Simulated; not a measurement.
The parent structure is PbTiO3 (space group P4mm, No. 99; a = 3.860 Å, c = 4.260 Å).

Modification: cell and atoms relaxed at a pressure of 45 GPa.

Levels (PAW): PBEsol (420 eV, no SOC); r2SCAN (500 eV, no SOC); HSE06 (420 eV, no SOC).

At the geometry relaxed with PBEsol, these levels gave the following band gaps, in shuffled order: (a) 1.18 eV, (b) 1.53 eV, (c) 2.30 eV.

Task: Match each gap to its level.

Result: (a) PBEsol; (b) r2SCAN; (c) HSE06.

Single points use the geometry relaxed with PBEsol. HSE06 gaps are upper bounds (no full band path). Spin-orbit coupling, missing from the scalar runs, can matter with Pb. Load acts through the strain it causes; cell and atoms are relaxed under it. No phonon test of stability was made. Competing high-pressure phases were not computed. All final runs are without spin polarisation.
